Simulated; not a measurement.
## A computed series for FePt: response to strain

Start from FePt (space group P4/mmm, No. 123; a = 2.7313 Å, c = 3.7630 Å; ferromagnetic; relaxed with 0.1 eV smearing).

Strains are applied to the cell and any free atomic positions relax.

The values are results of PBE, without spin-orbit coupling, not measurements.

Candidates:
(a) isotropic strain +0.96 %
(b) isotropic strain +0.28 %
(c) isotropic strain +1.18 %
(d) isotropic strain −2.60 %

Notes on the quantities. energy relative to the base: free energy F.

### Question
Order them by energy relative to the base, highest first.

### Answer
(d) isotropic strain −2.60 % (+59 meV/atom), (c) isotropic strain +1.18 % (+10 meV/atom), (a) isotropic strain +0.96 % (+7.0 meV/atom), (b) isotropic strain +0.28 % (+0.6 meV/atom)

The magnetic state is the one reached from the starting moments; the real material's order can differ, and small cells can't hold many antiferromagnetic ones. Whether these cells are dynamically stable was not tested.
